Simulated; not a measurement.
(ZnTe)4/(HgS)5 zinc blende (111) superlattice on ZnTe (HgS held in this type, which need not be the stable form)

A (111) superlattice of 4 double layers of ZnTe and 5 of HgS (both in the zinc blende type), in-plane lattice that of ZnTe; the cell holds Zn4Te4Hg5S5 (HgS held in this type, which need not be the stable form).

Computed with PBE (plane waves to 420 eV, PAW). Scalar-relativistic, without spin–orbit coupling; with elements this heavy it can move edges by tenths of an eV. Its k-point mesh 9×9×1, Fermi–Dirac width 0.01 eV.

- period = 31.24 Å
- in-plane lattice vector = 4.370 Å
- strain of bulk HgS held on this lattice, in plane and along the normal = +3.14 %, then -2.40 %
- PBE gap of the superlattice over the mesh and listed points off it = under 0.05 eV, a closing that PBE's small gaps can cause

```
CELL_PARAMETERS angstrom
      4.36992     0.00000     0.00000
     -2.18496     3.78446     0.00000
      0.00000     0.00000    31.24062
ATOMIC_POSITIONS crystal
  Zn 0.00000 0.00000 0.99463
  Te 0.00000 0.00000 0.08036
  Zn 0.33333 0.66667 0.10852
  Te 0.33333 0.66667 0.19414
  Zn 0.66667 0.33333 0.22270
  Te 0.66667 0.33333 0.30831
  Zn 0.00000 0.00000 0.33679
  Te 0.00000 0.00000 0.42206
  Hg 0.33333 0.66667 0.46135
  S  0.33333 0.66667 0.54306
  Hg 0.66667 0.33333 0.56839
  S  0.66667 0.33333 0.65145
  Hg 0.00000 0.00000 0.67653
  S  0.00000 0.00000 0.75968
  Hg 0.33333 0.66667 0.78455
  S  0.33333 0.66667 0.86785
  Hg 0.66667 0.33333 0.89297
  S  0.66667 0.33333 0.97668
```
